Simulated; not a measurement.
Band structure of CeO2 (Fm-3m, 3 atoms in the cell).

```
CeO2
1.0
    0.00000     2.70940     2.70940
    2.70940     0.00000     2.70940
    2.70940     2.70940     0.00000
Ce O
1 2
Direct
  0.00000   0.00000   0.00000
  0.25000   0.25000   0.25000
  0.75000   0.75000   0.75000
```

Computed with PBE, PAW files (plane waves).

Settings: kpoints.mp_grid.grid = 6 6 6; hamiltonian.xc = pbe; hamiltonian.pseudopotentials = {kind: paw} (the program's default PAW files); scf.occupations.method = fermi_dirac; scf.occupations.width = 0.05 eV; kpoints.band_path.npoints = 8.

The starting cell comes from a database of computed structures (which also holds hypothetical and non-ambient phases and stackings), without a prior relaxation at this level. Its lattice was rescaled by a random factor within 2.5 % of one. Spin-orbit coupling is off. The Ce 4f states, formally empty in this oxide, are treated without U or exact exchange, which can misplace them relative to the O 2p bands. Spin-orbit terms, which matter for f shells, are left out.

These are the values that this program gave, and no reference.

Problem. Predict the gap along the standard path and the places of the band edges.

Solution. The gap along the path is 1.94 eV, from a point between K and Γ to L; the smallest direct gap on it is 2.03 eV. Another conduction valley lies within 0.1 eV, so the order of the valleys is not sure.

Levels in eV from the top of the valence band on the path, bands 9 to 16:
```tsv
point	9	10	11	12	13	14	15	16
Γ	-3.86	-0.62	-0.62	-0.62	2.27	2.27	2.27	2.51
X	-1.19	-0.80	-0.80	-0.63	1.98	2.08	2.08	2.25
W	-1.06	-1.06	-0.74	-0.67	2.01	2.13	2.13	2.38
K	-1.42	-1.29	-0.77	-0.32	2.02	2.12	2.15	2.25
L	-1.27	-1.22	-0.80	-0.80	1.94	2.13	2.13	2.28
U	-1.42	-1.29	-0.77	-0.32	2.02	2.12	2.15	2.25
```

Keys are those of the program.
